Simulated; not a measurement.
# YN (model structure, started from the GeS type, Fm-3m, No. 225, 8 atoms in the cell)

All values below come from LDA (plane waves, PAW).

Numerical settings: plane-wave cutoff 520 eV, 4×10×10 k mesh (along the axes of the cell as run), Fermi–Dirac smearing 0.01 eV, scalar-relativistic PAW data made under PBE.

Cell (relaxed with PBEsol):

```
YN
1.0
    9.71243     0.00000     0.00000
    0.00000     3.43401     0.00000
    0.00000     0.00000     3.43407
Y N
4 4
Direct
  0.12500   0.25000   0.25000
  0.37500   0.75000   0.75000
  0.87500   0.75000   0.75000
  0.62500   0.25000   0.25000
  0.87500   0.25000   0.25000
  0.62500   0.75000   0.75000
  0.12500   0.75000   0.75000
  0.37500   0.25000   0.25000
```

```yaml
band_gap: 0.06 eV
```

Note: cell and atoms aren't relaxed at this level (pressure -3.9 GPa).

Spin–orbit coupling is not included; it can close the smallest gap of 0.06 eV.

Static lattice: no zero-point or thermal effects.

A model structure was made by putting elements into a prototype or built by hand; here it ended with the formula and space group of a phase in our tables.
